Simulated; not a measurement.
Start from CdTe in the zinc blende structure (space group F-43m, No. 216; a = 6.618 Å). Axes: x, y, z lie along the cube axes.

The values are results of PBE, spin-orbit coupling left out, not measurements.

It is then changed as follows: a pure shear with ε_yz = ε_zy = -0.0318; the atoms relax in the strained cell.

Problem. Predict the stress tensor and what it implies for the stiffness.

Solution. Stress of the strained cell less that of the base (GPa, compression positive):
```
  -0.02    0.00    0.00
   0.00    0.02    1.18
   0.00    1.18    0.02
```

Then −Δσ/γ with γ = 2ε = -0.0636 gives secant stiffness values (nonlinear terms included at this strain): C44 ≈ 19 GPa.

As a check, the harmonic strain energy −½ V₀ Δσ:ε is 8.5 meV/atom; the computed energy rise is 8.5 meV/atom.

Whether these cells are dynamically stable was not tested.
